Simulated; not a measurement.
Model: wurtzite AlN(10-10), 3x2 cell, 3 double layers, lowest double layer fixed; cell 9.3 x 10.0 Å; about 6 Å thick over its heavy atoms, 24 atoms held. The numbers are results of PBE-D3(BJ) (plane waves to 420 eV, PAW), not measurements. Sampling: 1x1x1 k points. The slab states were run without spin polarisation. Results hold for this slab, coverage and mesh. Energies are static: no zero-point or thermal part. Relaxed states are local minima reached from one prepared geometry each.

One TMA a cell is brought to wurtzite AlN(10-10). Relaxed result near the molecule:

```csv
atom,x (Å),y (Å),z (Å)
N(3),1.605,4.376,6.428
Al(13),9.330,5.066,7.012
N(24),3.130,1.869,7.214
N(27),4.707,4.358,6.353
N(36),3.204,6.901,7.200
Al(37),3.189,5.007,7.192
Al(38),4.679,7.446,6.207
N(48),6.225,1.870,7.174
N(51),7.786,4.367,6.334
N(60),6.032,6.809,7.344
Al(61),6.265,4.879,7.345
Al(b0),4.498,6.755,8.634
C(b1),3.557,4.892,9.284
H(b2),2.662,5.270,9.803
H(b3),3.353,3.828,9.016
H(b4),4.342,4.739,10.037
C(b5),6.671,4.362,9.235
H(b6),6.116,3.477,9.569
H(b7),7.735,4.066,9.290
H(b8),6.549,5.161,9.985
C(b9),4.567,7.966,10.168
H(b10),5.410,7.730,10.834
H(b11),4.708,9.012,9.847
H(b12),3.648,7.936,10.770
```

Task: What is the energy change on arrival against the free TMA and the slab before, and how much of it is dispersion?

Result: -3.36 eV (negative: bound); the D3 term gives -0.89 eV of it. Close contacts with the surface (the Al-Al ones are short distances across bridging atoms, not bonds): N(36)-Al(b0) 1.94 Å, Al(37)-Al(b0) 2.62 Å, Al(37)-C(b1) 2.13 Å, Al(38)-Al(b0) 2.53 Å, N(60)-Al(b0) 2.00 Å, Al(61)-C(b5) 2.00 Å. The molecule has not stayed whole: one methyl, C(b5), has left Al(b0) for the surface atom Al(61), and another, C(b1), bridges Al(b0) and Al(37). The energy is thus that of dissociative adsorption.

Here TMA is trimethylaluminium monomer, Al(CH3)3.
